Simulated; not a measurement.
Surface energy of the (101) surface of beta Mo2N in its 1x1 cell (cut with top plane Mo, bottom plane Mo), outermost plane spacing 0.94 Å in the ideal cut, worked from total energies, which count from the potentials' own zero.

The numbers are results of PBE (plane waves to 420 eV, PAW), not measurements.

Set-up: 18 atoms, Mo12N6, 10.4 Å thick at the start (thin: gaps and levels are the slab's own); mesh 10x8x1; 0.1 eV smearing; dipole correction on; all atoms relaxed; held to the part of the start's symmetry that mesh and held atoms allow; no spin, no spin-orbit, no U.

| quantity | value |
|---|---|
| slab, Mo12N6 | -61774.7665 eV |
| bulk cell, Mo4N2, on the slab's in-plane mesh | -20593.7121 eV |
| area of one face | 19.324 Å² |

Question: What surface energy follows, as the mean over the slab's two faces?

Answer: the slab holds N = 3 bulk cells, so E(slab) − N·E(bulk) = 6.370 eV. Divided by 2A = 38.65 Å² this is 164.8 meV/Å², and with 1 eV/Å² = 16.02 J/m², γ = 2.64 J/m².
